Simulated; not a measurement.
Structure of molten Si$_{24}$O$_{47}$Cl$_{2}$ (periodic cell): The frame is taken from the liquid, at a set temperature of 3500 K (mean kinetic temperature of the stretch 3477 K), run with the CHGNet potential and a short-range wall. Anions were pushed apart under 1.9 Å during the dynamics, to hinder bonds among them. The volume is set by the preparation, not predicted. It is a model cell: composition and starting density were chosen by hand, and all elements were melted together. Levels lie close to the Fermi energy in this frame, and no moments were tried. The stretch lasted under a few ps.

```
CELL_PARAMETERS angstrom
     10.40744     0.00000     0.00000
      0.00000    10.40744     0.00000
      0.00000     0.00000    10.40744
ATOMIC_POSITIONS crystal
  Si 0.37078 0.84090 0.19096
  Si 0.72710 0.30833 0.30965
  Si 0.16879 0.85570 0.73847
  Si 0.82031 0.51107 0.01485
  Si 0.28590 0.11699 0.64377
  Si 0.26409 0.74409 0.95888
  Si 0.64391 0.24057 0.01353
  Si 0.27219 0.10171 0.32923
  Si 0.08523 0.51694 0.07904
  Si 0.98090 0.58837 0.58737
  Si 0.95539 0.02324 0.56804
  Si 0.74693 0.93246 0.37062
  Si 0.53093 0.56646 0.73227
  Si 0.92014 0.94135 0.83040
  Si 0.45413 0.30004 0.20972
  Si 0.78045 0.71876 0.76819
  Si 0.84524 0.04860 0.12211
  Si 0.09911 0.25361 0.18289
  Si 0.19104 0.64704 0.33926
  Si 0.99927 0.25825 0.45252
  Si 0.49532 0.31616 0.72553
  Si 0.26935 0.62118 0.59480
  Si 0.53564 0.59436 0.09369
  Si 0.12642 0.37599 0.71687
  O  0.71106 0.12576 0.10132
  O  0.29482 0.79295 0.81005
  O  0.64033 0.66664 0.73098
  O  0.56668 0.44834 0.64663
  O  0.26593 0.98083 0.70150
  O  0.79053 0.92862 0.21557
  O  0.39606 0.23743 0.64688
  O  0.09318 0.29091 0.33809
  O  0.06053 0.66229 0.46351
  O  0.29881 0.85156 0.06170
  O  0.44280 0.65834 0.61320
  O  0.93816 0.00008 0.98813
  O  0.78901 0.57626 0.87491
  O  0.25718 0.09778 0.48751
  O  0.04851 0.87923 0.82651
  O  0.56820 0.25143 0.32308
  O  0.44468 0.62434 0.96337
  O  0.76115 0.34916 0.01593
  O  0.82273 0.97332 0.49000
  O  0.92916 0.71217 0.68519
  O  0.44942 0.47030 0.15823
  O  0.70212 0.79046 0.38155
  O  0.33676 0.25091 0.30131
  O  0.14214 0.65187 0.99826
  O  0.25834 0.50050 0.67961
  O  0.44131 0.43318 0.83398
  O  0.30360 0.56426 0.44188
  O  0.69748 0.58522 0.11475
  O  0.80637 0.85115 0.84440
  O  0.04712 0.92436 0.62894
  O  0.37102 0.99428 0.25934
  O  0.13343 0.35639 0.08794
  O  0.95037 0.16234 0.16926
  O  0.64201 0.24653 0.83629
  O  0.03545 0.10815 0.48737
  O  0.87545 0.05587 0.74142
  O  0.50926 0.25793 0.07524
  O  0.17478 0.11784 0.19262
  O  0.26292 0.77133 0.30506
  O  0.83937 0.25116 0.40441
  O  0.51260 0.76411 0.16187
  O  0.15226 0.56871 0.22873
  O  0.14505 0.24802 0.81073
  O  0.00401 0.50210 0.75323
  O  0.93388 0.50214 0.11434
  O  0.18490 0.75964 0.60368
  O  0.06709 0.35663 0.55786
  Cl 0.58482 0.00161 0.43128
  Cl 0.81216 0.54777 0.45795
```

These are PBE, scalar-relativistic without spin-orbit coupling (plane waves to 420 eV, PAW) values and carry that method's errors. Sampling: the zone centre alone; Fermi-Dirac width 0.1 eV; no spin polarisation. One k-point is coarse where levels lie close to the Fermi energy, as here: forces can move by some tenths of an eV/Å on a denser mesh.

### Question
What static pressure (without the ions' kinetic part) does the frame have on this sampling and cutoff?

### Answer
-23.9 kbar

### Question
Which atoms bear the largest forces, and how large is the r.m.s. force component?

### Answer
Si11 (10.82 eV/Å along [-0.62, -0.52, 0.59]), Si18 (9.75 eV/Å along [-0.48, -0.76, 0.44]), Si21 (9.59 eV/Å along [0.54, 0.60, 0.59]), O66 (9.56 eV/Å along [-0.37, -0.50, -0.79]), Si19 (9.52 eV/Å along [0.18, -0.09, 0.98]), Si4 (8.65 eV/Å along [-0.98, -0.13, -0.11]), O39 (8.57 eV/Å along [0.74, -0.47, 0.47]), Si14 (8.40 eV/Å along [-0.20, 0.85, 0.48]). The r.m.s. component is 2.84 eV/Å.
